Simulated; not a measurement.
# The (0001) surface of hcp Ti (in the relaxation the top plane's remaining rows slid sideways, atoms moving by up to 0.7 Å), one row in 3 of the top plane missing (bottom of the slab: a bare face, its two planes held)

Computed with PBE (plane waves to 420 eV, PAW).

Set-up: 17 atoms, 11.6 Å thick at the start; mesh 15x5x1; 0.1 eV smearing; dipole correction on; 6 atoms held, the rest relaxed; held to the start's symmetry, so lower structures may exist; no spin, no spin-orbit, no U. It is one candidate, not shown to be the stable structure of the face.

```
Property                                              Value
-----------------------------  ----------------------------
work function of the top face                       3.59 eV
energy released by relaxation                       0.34 eV
cost                           very roughly 29 core-minutes
```
